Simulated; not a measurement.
# What uniaxial strain ε_zz = −1.50 % does to Au

Take Au in the fcc (Cu type) structure (space group Fm-3m, No. 225; a = 4.1579 Å; relaxed with 0.1 eV smearing) as the base. Axes: x, y, z lie along the cube axes.

Now apply this change: uniaxial strain ε_zz = −1.50 %, all other strain components held at zero; the atoms relax in the strained cell.

All numbers come from Kohn–Sham DFT with the PBE functional, run with PAW and 420 eV plane waves, spin-orbit coupling left out. Settings: 27×27×27 k-points, 0.1 eV Fermi–Dirac smearing.

```tsv
quantity	base	changed	shift
space group	Fm-3m (No. 225)	I4/mmm (No. 139)	–
shortest interatomic distance	2.940 Å	2.918 Å	-0.022 Å
energy relative to the base (free energy F)	0 meV/atom	+2.0 meV/atom	+2.0 meV/atom
band gap	zero	zero	–
stress (xx, yy, zz, yz, xz, xy; compression positive)	–	(2.1, 2.1, 2.4, 0.0, 0.0, 0.0) GPa	–
```

Final structure:

```yaml
crystal:
  lattice:
    - [0.00000, 2.07894, 2.04776]
    - [2.07894, 0.00000, 2.04776]
    - [2.07894, 2.07894, 0.00000]
  atoms:
    - { symbol: Au, position: [0.00000, 0.00000, 0.00000] }
```

No phonon test of stability was made.
